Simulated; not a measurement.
Consider CdF₂ in the fluorite structure (space group Fm-3m, No. 225).

```xyz
3
Lattice="0.0000 2.6920 2.6920 2.6920 0.0000 2.6920 2.6920 2.6920 0.0000" Properties=species:S:1:pos:R:3 pbc="T T T"
Cd     0.0000     0.0000     0.0000
F      1.3460     1.3460     1.3460
F      4.0380     4.0380     4.0380
```

Cartesian axes are those of the cell as printed.

Level of theory: PBEsol, no spin-orbit coupling.

The change: every lattice vector is stretched by 1.50 %; the atoms relax in the strained cell.

Predict the stress tensor and what it implies for the stiffness.

Stress of the strained cell less that of the base (GPa, compression positive):
```
  -4.34    0.00    0.00
   0.00   -4.34    0.00
   0.00    0.00   -4.34
```

Then B = −ΔP/(ΔV/V₀) with ΔV/V₀ = 0.0457 gives secant stiffness values (nonlinear terms included at this strain): B ≈ 95 GPa.

As a check, the harmonic strain energy −½ V₀ Δσ:ε is 7.9 meV/atom; the computed energy rise is 8.4 meV/atom.

Whether these cells are dynamically stable was not tested.
